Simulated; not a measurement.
The starting structures come from a database of crystals and need not be the phases stable at ambient conditions.

 Where the default PAW files enter, the runs use the earlier of the program's two default sets.

Consider the following.

```
AlGaN2
1.0
    3.14528     0.00000     0.00000
   -1.57264     2.72389     0.00000
    0.00000     0.00000     5.09689
Al Ga N
1 1 2
Direct
  0.00000   0.00000   0.99926
  0.66667   0.33333   0.49717
  0.66667   0.33333   0.11180
  0.00000   0.00000   0.62816
```

Space group of this cell: P3m1. The cell is taken as given.

All values below come from r2SCAN (plane waves, PAW).

The current runs along the normal of the first two printed vectors; no spin-orbit coupling. Scaled by the factor s: both lengths across the current (ions clamped). Meshes 12×12×6 and 12×12 across the current in all rows.

```
s     mean pressure (GPa)  slowest mid-gap decay constant κ (1/Å)
----  -------------------  --------------------------------------
0.98                  8.7                                   0.236
1.00                 -0.4                                   0.225
1.02                 -7.8                                       ?
```

### Question
Take the slope of the slowest mid-gap decay constant κ against ln s from the two given rows, extrapolate to s = 1.02, and say what the run there gives.

### Answer
Slope = (0.236 − 0.225) / ln 0.98 = -0.544 1/Å. The line gives 0.225 + (-0.544) × ln 1.02 = 0.214 1/Å. The run gives 0.213 1/Å, close to the line; the difference is no larger than the rounding of the given values can make.
